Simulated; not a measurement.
Consider a (0001) superlattice of 6 layers of ZnO and 6 of CdO (both in the wurtzite type), in-plane lattice that of CdO; the cell holds Zn6O12Cd6 (CdO held in this type, which need not be the stable form; the ZnO, set up as wurtzite but strongly stretched in plane, relaxes to nearly flat layers, close to the h-BN type).

Values marked by level come from PBE (plane waves to 420 eV, PAW); HSE06 (plane waves to 420 eV, PAW). Geometries and values that name no level are of the first. Scalar-relativistic, without spin–orbit coupling; PBE gaps are too small against experiment. Its k-point mesh 12×12×1, Fermi–Dirac width 0.01 eV. HSE06 ran on meshes of its own (6×6×1); its edges and gaps are taken over the mesh and over extra points off it, mostly where PBE has its edges.

### Question
Predict its period and gap.

### Answer
```
Property                                                                                              Value
----------------------------------------------------------------------  -----------------------------------
period                                                                                              30.36 Å
in-plane lattice vector                                                                             3.670 Å
strain of bulk ZnO held on this lattice, in plane and along the normal              +11.91 %, then -20.01 %
PBE gap of the superlattice over the mesh and listed points off it                closed, bands overlapping
HSE06 gap of the superlattice over the mesh and listed points off it              closed, bands overlapping
```
